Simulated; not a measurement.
# (Ga,In)P alloys, zinc blende start, 54-atom cells

Cells and atoms relaxed. Order is of the mixed sites (0 random, negative unlike neighbours favoured); cells of high symmetry are ordered arrangements. Sheared cells and those that changed their type are left out. Enthalpies are against end members in the zinc blende type.

The numbers are results of PBE (plane waves to 420 eV, PAW), not measurements. Scalar-relativistic, without spin–orbit coupling; PBE gaps are too small against experiment.

| site fractions | space group | order in the first shell | volume (Å³/atom) | mixing enthalpy (meV a site of the first mixed sublattice) | PBE gap (eV) |
|---|---|---|---|---|---|
| Ga 0.111, In 0.889 | P1 | 0.00 | [?] | 19 | [?] |
| Ga 0.333, In 0.667 | P1 | 0.00 | 24.52 | 46 | 0.58 |
| Ga 0.556, In 0.444 | P1 | 0.00 | 23.26 | 52 | 0.81 |

### Question
Fill in the missing entries.

### Answer

- Ga 0.111, In 0.889, PBE gap (eV): 0.48
- Ga 0.111, In 0.889, volume (Å³/atom): 25.79
